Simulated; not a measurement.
**Bulk modulus B0 of L1₂ (Cu3Au-type) Pt3Co at several levels of theory**

No measured value is used here.

| level (code) | value (GPa) | cell (Å³/atom) |
|---|---|---|
| LDA | 288 | 13.73 |
| PBE | 228 | 14.66 |
| PBEsol | 265 | 14.05 |
| B3LYP (VWN-RPA form) | 180 | 15.35 |
| HSE06 | 230 | 14.60 |
| PBE0 | 219 | 14.62 |

Spin-polarised runs: LDA (parallel moments), PBE (parallel moments), PBEsol (parallel moments), B3LYP (VWN-RPA form) (parallel moments), HSE06 (parallel moments), PBE0 (parallel moments). Density-functional levels without +SOC have no spin–orbit coupling. Each level is taken at its own relaxed cell. Cutoffs and k meshes differ between the levels. The program's density-functional and Hartree–Fock values are scalar-relativistic unless marked +SOC, with PAW data made under PBE.

The program is a code for electronic structure.
